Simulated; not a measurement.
## TlBiS2 (space group R-3m, No. 166)

TlBiS$_{2}$ is modelled in the trigonal space group R-3m, hexagonal axes (No. 166), Pearson symbol hR4. Cell: a = 4.157 Å, b = 4.157 Å, c = 22.339 Å, α = 90.00°, β = 90.00°, γ = 120.00°. Tl on 3b sees 6 S at 3.226 Å (octahedral). Bi on 3a sees 6 S at 2.866 Å (octahedral). S on 6c is coordinated by 3 Bi at 2.866 Å and 3 Tl at 3.226 Å (octahedral). (Neighbours: up to the widest gap in distance over summed covalent radii, below 1.35, at either atom; cation-cation and far metal-metal contacts left out.)
(The calculation used a cell of 4 atoms; values per cell refer to that cell.)

Method: PBE/PAW, no SOC. k-mesh 9×9×9 (Γ-centred); smearing 0.05 eV (Fermi–Dirac).

- Volume per atom: 27.86 Å³
- Density: 7.12 g/cm³
- Band gap: 0.50 eV, direct at Γ
- Electron mass: 0.22 mₑ along c, 0.15 mₑ across
- Hole mass: 0.25 mₑ along c, 0.23 mₑ across
- Total energy: -6411.633 eV/atom (σ→0; compares only within this code and set-up)

Spin-orbit coupling, missing from the scalar runs, can matter with Bi and Tl. Effective masses come from finite differences of ±0.01 Å⁻¹. No phonon test of stability was made.
